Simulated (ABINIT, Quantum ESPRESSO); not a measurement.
A Quantum ESPRESSO input for a self-consistent single point of PtTe2 (P-3m1, 3 atoms in the cell) (DFT, PBE, plane waves, PSlibrary PAW (PBE) pseudopotentials):

```fortran
&CONTROL
  calculation = 'scf'
  prefix = 'PtTe2'
  outdir = './out'
  pseudo_dir = './'
  tprnfor = .true.
  tstress = .true.
/
&SYSTEM
  ibrav = 0
  nat = 3
  ntyp = 2
  ecutwfc = 45
  ecutrho = 450
  occupations = 'smearing'
  smearing = 'gaussian'
  degauss = 0.0147
/
&ELECTRONS
  conv_thr = 1.0e-11
  mixing_beta = 0.7
/
ATOMIC_SPECIES
Te   127.6000  Te.pbe-n-kjpaw_psl.1.0.0.UPF
Pt   195.0840  Pt.pbe-n-kjpaw_psl.1.0.0.UPF
CELL_PARAMETERS {bohr}
   3.7316423258    -6.4633941039     0.0000000000
   3.7316423258     6.4633941039     0.0000000000
   0.0000000000     0.0000000000     9.6670829631
ATOMIC_POSITIONS {crystal}
Te    0.3333333333    0.6666666667    0.2540000000
Te    0.6666666667    0.3333333333    0.7460000000
Pt    0.0000000000    0.0000000000    0.0000000000
K_POINTS {automatic}
10 10 7  0 0 0
```

Write the same calculation as an input for ABINIT.

One input that does it (others would too):

```
# PtTe2, JTH v2.0 PBE PAW
pp_dirpath "./"
pseudos "Te.GGA_PBE-JTH.xml, Pt.GGA_PBE-JTH.xml"
acell 3*1.0 Angstrom
rprim
         1.9747000780   -3.4202808649    0.0000000000
         1.9747000780    3.4202808649    0.0000000000
         0.0000000000    0.0000000000    5.1156000000
natom 3
ntypat 2
znucl 52 78
typat 1 1 2
xcart
         1.9747000780    1.1400936216    1.2993624000
         1.9747000780   -1.1400936216    3.8162376000
         0.0000000000    0.0000000000    0.0000000000
      Angstrom
ecut 21
pawecutdg 42
pawxcdev 0
occopt 7
tsmear 0.2 eV
nband 16
kptopt 1
ngkpt 10 10 7
nshiftk 1
shiftk 0 0 0
nstep 80
tolvrs 1.0e-12
prtwf 0
prtden 0
enunit 2
```

Basis, cutoffs, solver keys and any potentials are the target program's own. This input uses DFT, PBE, plane waves, PAW (JTH v2.0 PBE PAW).

The starting cell has typed, rounded lattice constants, without a prior relaxation at this level. For this run, on top of that: lattice scaled by 0.98.
